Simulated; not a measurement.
Consider the formation energy of SiC (R-3m) from the elements. Reaction: C (graphite) + Si (diamond) → SiC (R-3m). Negative: the products are lower in energy. The value is per atom of the solid.

SiC (R-3m), 4 atoms in the cell; this is a structure built by hand that this text hasn't matched to a measured one, k-point mesh 12×12×12 on the run's own vectors.
```
CELL_PARAMETERS angstrom
     -1.53758     2.66317     0.00000
     -3.07516     0.00000     0.00000
     -1.53758     0.88772     5.30470
ATOMIC_POSITIONS crystal
  Si 0.07430 0.07430 0.77711
  Si 0.92570 0.92570 0.22289
  C  0.55041 0.55041 0.34876
  C  0.44959 0.44959 0.65124
```

C (graphite, P6₃/mmc), 4 atoms in the cell, k-point mesh 18×18×6 on the run's own vectors. Conventional cell: a = 2.4650 Å, b = 2.4650 Å, c = 6.7411 Å, α = 90.00°, β = 90.00°, γ = 120.00°.

Si (diamond, Fd-3m), 2 atoms in the cell, k-point mesh 10×10×10 on the run's own vectors. Conventional cell: a = 5.4210 Å, b = 5.4210 Å, c = 5.4210 Å, α = 90.00°, β = 90.00°, γ = 90.00°.

Plane-wave PAW calculations with the program, its PAW set soft_1, cutoff 420 eV, 500 eV for r2SCAN. The structures are at rest with PBE+D3(BJ); other levels are single points on them. HSE06 runs on coarser k-point meshes, mended by the PBE difference between the two meshes. Some cells are metallic or hold partly filled levels, where a hybrid on a coarse mesh is less sure. Neutral cells; Fermi-Dirac smearing of at most 0.05 eV in the solids, energies taken to zero width. The lattices are those relaxed with PBE+D3(BJ), so at other levels the solids can be strained, which adds to the spread. A dispersion term (D3(BJ), or D4 for r2SCAN) was computed beside these levels and is taken off wherever the name lacks it. Space groups of crystals are read within 0.01 Å. Nuclei at rest; no vibrational terms.

Problem. Give the value at the level r2SCAN.

Solution. 0.08 eV/atom, for C (graphite) + Si (diamond) → SiC (R-3m).

Problem. List the value at the remaining levels and say how far they part.

Solution. 
```json
[
 {"Method": "PBE+D3(BJ)", "value (eV/atom)": "0.07", "less r2SCAN": "-0.01"},
 {"Method": "r2SCAN+D4", "value (eV/atom)": "0.06", "less r2SCAN": "-0.02"},
 {"Method": "HSE06", "value (eV/atom)": "0.08", "less r2SCAN": "0.00"}
]
```

The levels shown span 0.02 eV/atom, from r2SCAN+D4 (0.06) to r2SCAN (0.08).
